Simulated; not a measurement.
Defect: Cu-vacancy pair (Cu on one host W site, one W site vacant) in WN (P-6m2), neutral cell. Computed with PBE, PAW (plane waves to 420 eV).

Settings: 54 host sites, the relaxed PBE lattice, a 2×2×2 k-point mesh shifted by half a step along c, smearing 0.10 eV, spin-restricted, no image-charge correction. Energies are static. Spin-orbit coupling is left out. The host's phase is taken as given; its stability against other phases was not computed. Forms of the defect that were not tried may lie lower.

Barriers: single points on a 4×4×3 k-point mesh shifted by half a step along c at the bands' geometries.

Relaxed starting cell (atoms counted from 1):

```yaml
crystal:
  lattice:
    - [8.60062, 0.00000, 0.00000]
    - [-4.30031, 7.44836, 0.00000]
    - [0.00000, 0.00000, 8.71803]
  atoms:
    - { symbol: Cu, position: [0.99665, 0.07396, 0.16777] }
    - { symbol: W, position: [0.99848, 0.99766, 0.49656] }
    - { symbol: W, position: [0.99846, 0.99763, 0.83879] }
    - { symbol: W, position: [0.99857, 0.33453, 0.49349] }
    - { symbol: W, position: [0.99854, 0.33453, 0.84190] }
    - { symbol: W, position: [0.99830, 0.66511, 0.16772] }
    - { symbol: W, position: [0.99760, 0.66520, 0.50097] }
    - { symbol: W, position: [0.99759, 0.66519, 0.83438] }
    - { symbol: W, position: [0.33049, 0.00006, 0.16765] }
    - { symbol: W, position: [0.33333, 0.00073, 0.50073] }
    - { symbol: W, position: [0.33331, 0.00074, 0.83451] }
    - { symbol: W, position: [0.34270, 0.34149, 0.16770] }
    - { symbol: W, position: [0.33257, 0.33355, 0.50025] }
    - { symbol: W, position: [0.33254, 0.33355, 0.83512] }
    - { symbol: W, position: [0.33144, 0.66482, 0.16785] }
    - { symbol: W, position: [0.33300, 0.66588, 0.50042] }
    - { symbol: W, position: [0.33296, 0.66590, 0.83516] }
    - { symbol: W, position: [0.65567, 0.99771, 0.16767] }
    - { symbol: W, position: [0.66522, 0.99964, 0.50378] }
    - { symbol: W, position: [0.66523, 0.99967, 0.83149] }
    - { symbol: W, position: [0.66626, 0.33246, 0.16785] }
    - { symbol: W, position: [0.66721, 0.33492, 0.50160] }
    - { symbol: W, position: [0.66720, 0.33494, 0.83400] }
    - { symbol: W, position: [0.66784, 0.67114, 0.16762] }
    - { symbol: W, position: [0.66671, 0.66604, 0.50155] }
    - { symbol: W, position: [0.66668, 0.66604, 0.83371] }
    - { symbol: N, position: [0.22338, 0.11232, 0.99457] }
    - { symbol: N, position: [0.22342, 0.11239, 0.34071] }
    - { symbol: N, position: [0.22322, 0.11200, 0.66759] }
    - { symbol: N, position: [0.22348, 0.44501, 0.99528] }
    - { symbol: N, position: [0.22349, 0.44503, 0.34022] }
    - { symbol: N, position: [0.22285, 0.44513, 0.66774] }
    - { symbol: N, position: [0.21959, 0.77638, 0.00695] }
    - { symbol: N, position: [0.21959, 0.77648, 0.32866] }
    - { symbol: N, position: [0.22021, 0.77676, 0.66772] }
    - { symbol: N, position: [0.55493, 0.11340, 0.99908] }
    - { symbol: N, position: [0.55496, 0.11336, 0.33635] }
    - { symbol: N, position: [0.55396, 0.11140, 0.66768] }
    - { symbol: N, position: [0.55865, 0.44694, 0.99525] }
    - { symbol: N, position: [0.55864, 0.44690, 0.34037] }
    - { symbol: N, position: [0.55421, 0.44416, 0.66779] }
    - { symbol: N, position: [0.55628, 0.77738, 0.99831] }
    - { symbol: N, position: [0.55627, 0.77736, 0.33685] }
    - { symbol: N, position: [0.55412, 0.77637, 0.66759] }
    - { symbol: N, position: [0.87814, 0.10797, 0.98223] }
    - { symbol: N, position: [0.87821, 0.10801, 0.35317] }
    - { symbol: N, position: [0.88795, 0.11105, 0.66770] }
    - { symbol: N, position: [0.88752, 0.44566, 0.99557] }
    - { symbol: N, position: [0.88751, 0.44563, 0.33984] }
    - { symbol: N, position: [0.88783, 0.44435, 0.66765] }
    - { symbol: N, position: [0.88730, 0.77525, 0.99401] }
    - { symbol: N, position: [0.88732, 0.77525, 0.34134] }
    - { symbol: N, position: [0.88742, 0.77684, 0.66765] }
```

End state 1 differs by these moves (Å; atoms that move under 0.08 Å are left out):

```
atom  element     Δx    Δy    Δz
----  -------  -----  ----  ----
1          Cu  -0.79  1.36  0.00
```

Q: Predict the forward and backward barriers to end state 1 from PBE, PAW.

A: forward 0.075 eV, backward 0.075 eV; at the saddle point atom 1 has neighbours 2 N at 1.88 Å. The saddle point's order was not checked, and it lies on a symmetry element of the cell, where a band can be held.
